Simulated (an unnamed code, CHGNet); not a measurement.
# Ladder of methods for the elastic constant C12 of tetragonal perovskite PbTiO3

Reference value: 90 GPa (measured, room temperature, no zero-point or thermal correction; as tabulated in arXiv:0803.1729).

Put these levels in order of the elastic constant C12 that they give for tetragonal perovskite PbTiO3, smallest first: CHGNet-r²SCAN (CHGNet), HSE06 (unnamed code), LDA (unnamed code), PBE (unnamed code), r²SCAN (unnamed code).

PBE (79.3 GPa), HSE06 (90.0 GPa), r²SCAN (100 GPa), CHGNet-r²SCAN (104 GPa), LDA (117 GPa)

Unless a cell is named, each level is at its own relaxed cell (CHGNet-r²SCAN 12.86, LDA 12.05, PBE 14.10, r²SCAN 13.25, HSE06 13.59 Å³/atom).

Differences against the reference: CHGNet-r²SCAN +15.6 %, LDA +30 %, PBE -11.9 %, r²SCAN +11.1 %, HSE06 0.0 %. PBE, HSE06 and r²SCAN relax to cells much more elongated along c than the real crystal (a and c are 3.84 and 4.78 Å in PBE, 3.81 and 4.69 Å in HSE06, 3.84 and 4.49 Å in r²SCAN), so HSE06's match in C12 doesn't show that it describes this crystal well.

The measured value isn't corrected to a static lattice, so vibrations enter the comparison.  Density-functional levels without +SOC have no spin–orbit coupling. Each level is taken at its own relaxed cell. Cutoffs differ between the levels. The unnamed code's density-functional and Hartree–Fock values are scalar-relativistic unless marked +SOC, with PAW data made under PBE.

Machine-learned potentials (CHGNet-r²SCAN) are trained on DFT data, which may include these solids.

Differences are worked out from the printed values.
